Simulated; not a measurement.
The starting structures come from a database of crystals and need not be the phases stable at ambient conditions.

Inside the gap of an insulator the Bloch states are evanescent, with a wavenumber k + iκ along the transport direction.

Here is the system:

```xyz
2
Lattice="3.3991 0.0000 0.0000 0.0000 3.3991 0.0000 1.6996 -1.6996 2.4757" Properties=species:S:1:pos:R:3 pbc="T T T"
Ca     0.0000     0.0000     0.0000
O      1.6996     1.6996     0.0000
```

Space group of this cell: I4/mmm. The cell is strained (lengths along the current scaled by 1.03, ions clamped); by r2SCAN its mean pressure is -3.8 GPa.

Transport runs along the normal of the first two printed cell vectors, the (001) (indices of the unstrained crystal) plane of the conventional cell.

No gap correction and no spin-orbit coupling; mid-gap values are interpolated between computed energies.

Problem. Estimate the band gap and the smallest decay constant κ at mid-gap that r2SCAN run with an electronic-structure code returns for this system.

Solution. Gap 4.16 eV on a 12×12×12 mesh; κ = 0.316 1/Å, at the zone centre.
